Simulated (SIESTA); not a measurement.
SIESTA run on LiI (I4mm, 2 atoms in the cell): self-consistent single point.

Method of the run: GGA PBE, numerical atomic orbitals TZP, PseudoDojo PBE standard norm-conserving potentials (rewritten from UPF to PSML) (SIESTA).

The change in words: lattice scaled by 0.98; MeshCutoff: 300 Ry → 360 Ry. Reference geometry:
```yaml
crystal:
  lattice:
    - [0.00000, 3.02505, 3.02505]
    - [3.02505, 0.00000, 3.02505]
    - [3.02505, 3.02505, 0.00000]
  atoms:
    - { symbol: Li, position: [0.00826, 0.00826, 0.99174] }
    - { symbol: I, position: [0.50000, 0.50000, 0.50000] }
```

Reference input (self-consistent single point, DFT, GGA PBE, numerical atomic orbitals TZP, PseudoDojo PBE standard norm-conserving potentials (rewritten from UPF to PSML)): XC.functional = GGA; XC.authors = PBE; potentials = PseudoDojo PBE standard; PAO.BasisSize = TZP; PAO.EnergyShift = 0.01 Ry; MeshCutoff = 300 Ry; kgrid.MonkhorstPack = 6 6 6; OccupationFunction = FD; ElectronicTemperature = 50 meV; PAO.Polarization.NonPerturbative = true; MaxSCFIterations = 150; SCF.Mixer.Method = Pulay. This run's input differs from it in these lines:

```diff
@@ -10,7 +10,7 @@
 %endblock ChemicalSpeciesLabel
-LatticeConstant              4.278067 Ang
+LatticeConstant              4.192505 Ang
 %block LatticeVectors
-     0.000000000    0.707106738    0.707106738
-     0.707106738    0.000000000    0.707106738
-     0.707106738    0.707106738    0.000000000
+     0.000000000    0.707106849    0.707106849
+     0.707106849    0.000000000    0.707106849
+     0.707106849    0.707106849    0.000000000
 %endblock LatticeVectors
@@ -18,4 +18,4 @@
 %block AtomicCoordinatesAndAtomicSpecies
-    -0.000000000   -0.000000000    0.049998026  1
-     3.025050000    3.025050000    3.025050000  2
+    -0.000000000   -0.000000000    0.048998066  1
+     2.964549000    2.964549000    2.964549000  2
 %endblock AtomicCoordinatesAndAtomicSpecies
@@ -27,3 +27,3 @@
 PAO.Polarization.NonPerturbative true
-MeshCutoff                   300 Ry
+MeshCutoff                   360 Ry
 %block kgrid.MonkhorstPack
```

The program printed (abridged):

```
        iscf     Eharris(eV)        E_KS(eV)     FreeEng(eV)     dDmax    Ef(eV) dHmax(eV)
   scf:    1     -549.652472     -549.331099     -549.331099  0.965261 -4.675262  0.897874
   scf:    2     -549.382605     -549.358289     -549.358289  0.027566 -4.697838  0.509539
   scf:    3     -549.381106     -549.372175     -549.372175  0.033720 -4.760984  0.126913
   scf:    4     -549.372355     -549.372273     -549.372273  0.007861 -4.858268  0.009599
   scf:    5     -549.372273     -549.372274     -549.372274  0.001027 -4.858117  0.004527
   scf:    6     -549.372276     -549.372276     -549.372276  0.000333 -4.856789  0.001307
   scf:    7     -549.372276     -549.372276     -549.372276  0.000151 -4.856219  0.000077
   scf:    8     -549.372276     -549.372276     -549.372276  0.000008 -4.856226  0.000017
SCF Convergence by DM+H criterion
max |DM_out - DM_in|         :     0.0000076382
max |H_out - H_in|      (eV) :     0.0000167072
SCF cycle converged after 8 iterations

Using DM_out to compute the final energy and forces

siesta: E_KS(eV) =             -549.3723

siesta: E_KS - E_eggbox =      -549.3723

siesta: Atomic forces (eV/Ang):
     1    0.000013    0.000013   -0.038243
     2   -0.000013   -0.000013    0.038074
   Tot   -0.000000   -0.000000   -0.000169
   Max    0.038243
   Res    0.022031    sqrt( Sum f_i^2 / 3N )
   Max    0.038243    constrained

Stress tensor Voigt[x,y,z,yz,xz,xy] (kbar):      -10.01      -10.01      -10.52       -0.11       -0.11       -0.11
(Free)E + p*V (eV/cell)     -549.0411
Target enthalpy (eV/cell)     -549.3723

siesta: Program's energy decomposition (eV):
siesta: FreeEng =      -549.372276

   [... lines left out ...]
siesta:    -0.006251   -0.000067   -0.000067
siesta:    -0.000067   -0.006251   -0.000067
siesta:    -0.000067   -0.000067   -0.006566

siesta: Cell volume =         52.108179 Ang**3

siesta: Pressure (static):
siesta:                Solid            Molecule  Units
siesta:           0.00006922          0.00006148  Ry/Bohr**3
siesta:           0.00635571          0.00564453  eV/Ang**3
siesta:          10.18297666          9.04354063  kBar
```

The run converged in 8 iterations. Against the reference run the free energy goes up by 2.7 meV/atom, the pressure goes from -0.37 to 1.02 GPa, the largest force goes from 0.027 to 0.038 eV/Å and the gap on the mesh goes from 4.483 to 4.604 eV.

The starting cell has typed, rounded lattice constants, without a prior relaxation at this level. Its lattice was rescaled by up to half a per cent. One atom was moved a little off its site on purpose. For this run, on top of that: lattice scaled by 0.98. Spin-orbit coupling is off. Values carry the incompleteness of an atom-centred basis.
